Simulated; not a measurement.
Consider InP in the zinc blende structure (space group F-43m, No. 216; a = 5.8788 Å). Axes: x, y, z lie along the cube axes.

Structures relaxed with the program, PBEsol, PAW, cutoff 420 eV, scalar-relativistic without spin-orbit coupling, earlier PAW set.

Base:

Simulated powder pattern, Cu Kα1, λ = 1.54056 Å (kinematic, ideal powder, no thermal factors, no anomalous dispersion; the 8 strongest lines at most, above 2 %, up to 2θ = 90°):

```csv
2θ (°),I/Imax (%),hkl
26.23,100,(111)
30.38,26,(200)
43.51,56,(220)
51.52,45,(311)
63.22,8.8,(400)
69.66,18,(331)
79.87,18,(422)
85.82,14,(511)
```

It is then changed as follows: the cell is stretched by 3.12 % along z with no lateral relaxation, atoms relaxed at fixed cell.

After the change:

Simulated powder pattern, Cu Kα1, λ = 1.54056 Å (kinematic, ideal powder, no thermal factors, no anomalous dispersion; the 8 strongest lines at most, above 2 %, up to 2θ = 90°):

```csv
2θ (°),I/Imax (%),hkl
25.97,100,(111)
30.38,17,(200)
42.82,38,(202)
43.51,18,(220)
50.15,16,(311) permuted: largest index along z
51.37,30,(311)
68.53,12,(331) permuted: smallest index in the xy plane
79.39,12,(422)
```

The indices refer to the base's conventional cell; one index is shown for lines that coincide. The space group is now I-4m2 (No. 119).

The changed cell carries an imposed strain; the base is relaxed without load. Whether these cells are dynamically stable was not tested.
